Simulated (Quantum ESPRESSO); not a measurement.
Output of a Quantum ESPRESSO run (abridged):

```
     file Ta.pbe-spn-kjpaw_psl.1.0.0.UPF: wavefunction(s)  6S 5P 5D renormalized
     G-vector sticks info
     --------------------
     sticks:   dense  smooth     PW     G-vecs:    dense   smooth      PW
     Sum         657     449    139                10833     5895    1061

     bravais-lattice index     =            3
     lattice parameter (alat)  =       6.2673  a.u.
     unit-cell volume          =     123.0854 (a.u.)^3
     number of atoms/cell      =            1
     number of atomic types    =            1
     number of electrons       =        13.00
     number of Kohn-Sham states=           11
     kinetic-energy cutoff     =      50.0000  Ry
     charge density cutoff     =     300.0000  Ry
     scf convergence threshold =      1.0E-10
     mixing beta               =       0.3000
     number of iterations used =            8  plain     mixing
     Exchange-correlation= SLA  PW   PBX  PBC
                           (   1   4   3   4   0   0   0)

     crystal axes: (cart. coord. in units of alat)
               a(1) = (   0.500000   0.500000   0.500000 )
               a(2) = (  -0.500000   0.500000   0.500000 )
               a(3) = (  -0.500000  -0.500000   0.500000 )

     reciprocal axes: (cart. coord. in units 2 pi/alat)
               b(1) = (  1.000000  0.000000  1.000000 )
               b(2) = ( -1.000000  1.000000  0.000000 )
               b(3) = (  0.000000 -1.000000  1.000000 )

     ./Ta.pbe-spn-kjpaw_psl.1.0.0.UPF
     Pseudo is Projector augmented-wave + core cor, Zval = 13.0
     Shape of augmentation charge: PSQ
     Using radial grid of 1273 points,  6 beta functions with:
     Q(r) pseudized with 0 coefficients

     atomic species   valence    mass     pseudopotential
     Ta               13.00   180.94790     Ta( 1.00)

     48 Sym. Ops., with inversion, found

     point group O_h (m-3m)
     there are 10 classes
   Cartesian axes

     site n.     atom                  positions (alat units)
         1        Ta     tau(   1) = (   0.0000000   0.0000000   0.0000000  )

   Crystallographic axes

     site n.     atom                  positions (cryst. coord.)
         1        Ta     tau(   1) = (  0.0000000  0.0000000  0.0000000  )

     number of k points=    47  Gaussian smearing, width (Ry)=  0.0073
                       cart. coord. in units 2pi/alat
        k(    1) = (   0.0000000   0.0000000   0.0000000), wk =   0.0020000
        k(    2) = (   0.0000000  -0.1000000   0.1000000), wk =   0.0240000
        k(    3) = (   0.0000000  -0.2000000   0.2000000), wk =   0.0240000
   [... 44 lines left out ...]

     Dense  grid:    10833 G-vectors     FFT dimensions: (  30,  30,  30)

     Smooth grid:     5895 G-vectors     FFT dimensions: (  25,  25,  25)

     Initial potential from superposition of free atoms

     starting charge      12.9992, renormalised to      13.0000

     Self-consistent Calculation

     iteration #  1     ecut=    50.00 Ry     beta= 0.30
     Davidson diagonalization with overlap

---- Real-time Memory Report at c_bands before calling an iterative solver
            77 MiB given to the printing process from OS
            21 MiB allocation reported by mallinfo(arena+hblkhd)
------------------
     ethr =  1.00E-02,  avg # of iterations =  3.3

     Threshold (ethr) on eigenvalues was too large:
     Diagonalizing with lowered threshold

     Davidson diagonalization with overlap

---- Real-time Memory Report at c_bands before calling an iterative solver
            86 MiB given to the printing process from OS
            52 MiB allocation reported by mallinfo(arena+hblkhd)
------------------
     ethr =  1.86E-04,  avg # of iterations =  1.6

     total energy              =    -727.13817112 Ry
     estimated scf accuracy    <       0.02619688 Ry

     iteration #  2     ecut=    50.00 Ry     beta= 0.30
     Davidson diagonalization with overlap

---- Real-time Memory Report at c_bands before calling an iterative solver
            86 MiB given to the printing process from OS
            54 MiB allocation reported by mallinfo(arena+hblkhd)
------------------
     ethr =  2.02E-04,  avg # of iterations =  1.0

     total energy              =    -727.13508089 Ry
     estimated scf accuracy    <       0.00844466 Ry

     iteration #  3     ecut=    50.00 Ry     beta= 0.30
     Davidson diagonalization with overlap

---- Real-time Memory Report at c_bands before calling an iterative solver
            86 MiB given to the printing process from OS
            54 MiB allocation reported by mallinfo(arena+hblkhd)
------------------
     ethr =  6.50E-05,  avg # of iterations =  2.0

     total energy              =    -727.13649169 Ry
     estimated scf accuracy    <       0.00030494 Ry

   [... 10 blocks of this kind left out ...]

     iteration # 14     ecut=    50.00 Ry     beta= 0.30
     Davidson diagonalization with overlap

---- Real-time Memory Report at c_bands before calling an iterative solver
            88 MiB given to the printing process from OS
            55 MiB allocation reported by mallinfo(arena+hblkhd)
------------------
     ethr =  2.75E-12,  avg # of iterations =  1.0

     total energy              =    -727.13650562 Ry
     estimated scf accuracy    <          6.5E-10 Ry

     iteration # 15     ecut=    50.00 Ry     beta= 0.30
     Davidson diagonalization with overlap

---- Real-time Memory Report at c_bands before calling an iterative solver
            88 MiB given to the printing process from OS
            55 MiB allocation reported by mallinfo(arena+hblkhd)
------------------
     ethr =  2.75E-12,  avg # of iterations =  2.0

     End of self-consistent calculation

          k = 0.0000 0.0000 0.0000 (   683 PWs)   bands (ev):

   -48.9516 -14.8682 -14.8682 -14.8682  10.4152  19.0062  19.0062  19.0062
    22.2385  22.2385  32.6669

     occupation numbers
     1.0000   1.0000   1.0000   1.0000   1.0000   0.0000   0.0000   0.0000
     0.0000   0.0000   0.0000

          k = 0.0000-0.1000 0.1000 (   712 PWs)   bands (ev):

   -48.9415 -14.9838 -14.9041 -14.8688  10.8471  18.7293  18.9019  19.4295
    21.8380  22.2382  33.0404

     occupation numbers
     1.0000   1.0000   1.0000   1.0000   1.0000   0.0000   0.0000   0.0000
     0.0000   0.0000   0.0000

   [... 45 blocks of this kind left out ...]

     the Fermi energy is    18.2871 ev

!    total energy              =    -727.13650562 Ry
     estimated scf accuracy    <          7.6E-11 Ry
     smearing contrib. (-TS)   =      -0.00029419 Ry
     internal energy E=F+TS    =    -727.13621143 Ry

     The total energy is F=E-TS. E is the sum of the following terms:
     one-electron contribution =     -12.81432269 Ry
     hartree contribution      =      14.34673704 Ry
     xc contribution           =     -40.69840031 Ry
     ewald contribution        =     -98.13360466 Ry
     one-center paw contrib.   =    -589.83662081 Ry
      -> PAW hartree energy AE =      86.83528688 Ry
      -> PAW hartree energy PS =     -86.53047534 Ry
      -> PAW xc energy AE      =    -630.41252033 Ry
      -> PAW xc energy PS      =      40.27108797 Ry
      -> total E_H with PAW    =      14.65154858 Ry
      -> total E_XC with PAW   =    -630.83983266 Ry

     convergence has been achieved in  15 iterations

     Forces acting on atoms (cartesian axes, Ry/au):

     atom    1 type  1   force =     0.00000000    0.00000000    0.00000000

     Total force =     0.000000     Total SCF correction =     0.000000

          total   stress  (Ry/bohr**3)                   (kbar)     P=        6.38
   0.00004337  -0.00000000   0.00000000            6.38       -0.00        0.00
  -0.00000000   0.00004337  -0.00000000           -0.00        6.38       -0.00
   0.00000000  -0.00000000   0.00004337            0.00       -0.00        6.38

   JOB DONE.
```

What input produced this log?

Other spellings and defaults could give the same log, and not every line can be read from it. The input that was run (DFT, PBE, plane waves, PSlibrary PAW (PBE) pseudopotentials):

```fortran
&CONTROL
 calculation = 'scf',
 prefix = 'ta',
 outdir = './work',
 pseudo_dir = './',
 verbosity = 'high',
 tprnfor = .true.,
 tstress = .true.,
/
&SYSTEM
 ibrav = 3,
 celldm(1) = 6.26727669,
 nat = 1,
 ntyp = 1,
 ecutwfc = 50,
 ecutrho = 300,
 occupations = 'smearing',
 smearing = 'gauss',
 degauss = 0.0073499,
/
&ELECTRONS
 conv_thr = 1.0d-10,
 mixing_beta = 0.3,
/
ATOMIC_SPECIES
Ta   180.9479  Ta.pbe-spn-kjpaw_psl.1.0.0.UPF
ATOMIC_POSITIONS {alat}
Ta    0.00000000    0.00000000    0.00000000
K_POINTS {automatic}
10 10 10  0 0 0
```

The starting cell has typed, rounded lattice constants, without a prior relaxation at this level. Its lattice was rescaled by up to half a per cent. Spin polarisation is off.
